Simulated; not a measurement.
LiNbO3 (model structure, started from the R-3c-perovskite type, R-3c, No. 167, 10 atoms in the cell; like a known high-temperature phase), treated with PBEsol (PAW).

Numerical settings: plane-wave cutoff 500 eV, 10×10×10 k mesh, Fermi–Dirac smearing 0.05 eV, no spin polarisation, scalar-relativistic PAW data made under PBE.

Cell (relaxed at this level):

LiNbO3 has the trigonal space group R-3c, hexagonal axes (No. 167), Pearson symbol hR10. Lattice parameters: a = 5.182 Å, b = 5.182 Å, c = 13.648 Å, α = 90.00°, β = 90.00°, γ = 120.00°. Li on 6a is coordinated by 3 O at 1.967 Å (trigonal planar). Nb on 6b has 6 O at 1.980 Å (octahedral). O on 18e is coordinated by 1 Li at 1.967 Å and 2 Nb at 1.980 Å. (Neighbours: up to the widest gap in distance over summed covalent radii, below 1.35, at either atom; cation-cation and far metal-metal contacts left out.)
(The calculation used a cell of 10 atoms; values per cell refer to that cell.)

Predict the band gap.


- band gap = 2.57 eV (on the SCF k mesh)

Note: held by symmetry at 0 K, a high-temperature phase can be a saddle point.

Spin–orbit coupling is not included.

Computed values are for the static lattice.

A model structure was made by putting elements into a prototype or built by hand; it is no filed structure, need not be a known phase, and can be a saddle point held by its symmetry.

The program is an electronic-structure code.
